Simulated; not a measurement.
Base system: TiC in the rock salt structure (space group Fm-3m, No. 225; relaxed with 0.1 eV smearing).

```yaml
crystal:
  lattice:
    - [0.00000, 2.16654, 2.16654]
    - [2.16654, 0.00000, 2.16654]
    - [2.16654, 2.16654, 0.00000]
  atoms:
    - { symbol: Ti, position: [0.00000, 0.00000, 0.00000] }
    - { symbol: C, position: [0.50000, 0.50000, 0.50000] }
```

Cartesian axes are those of the cell as printed.

Level of theory: PBE (PAW; 420 eV plane waves; without spin-orbit coupling).

Strains are applied to the cell and any free atomic positions relax; under biaxial strain the out-of-plane vector relaxes too.

One change was made to it. Results:

The shortest interatomic distance stays 2.167 Å; the band gap stays zero; the energy grows by 2.1 meV/atom.

**Question.** Name the change that was made.
A. isotropic strain +5.07 %
B. biaxial strain −2.89 %, plane normal [001], relaxed out of plane
C. strain tensor (xx, yy, zz, yz, xz, xy) = (−1.27, −1.07, −1.64, −0.23, +0.72, +0.85) %
D. tensor shear ε_xz = −0.98 %

**Answer.** D, tensor shear ε_xz = −0.98 %. For comparison, the energy relative to the base in the other runs: biaxial strain −2.89 %, plane normal [001], relaxed out of plane gives +34 meV/atom; isotropic strain +5.07 % gives +158 meV/atom; strain tensor (xx, yy, zz, yz, xz, xy) = (−1.27, −1.07, −1.64, −0.23, +0.72, +0.85) % gives +16 meV/atom.

No phonon test of stability was made. The base started in Pnma and relaxed to Fm-3m at this level. All final runs are without spin polarisation.
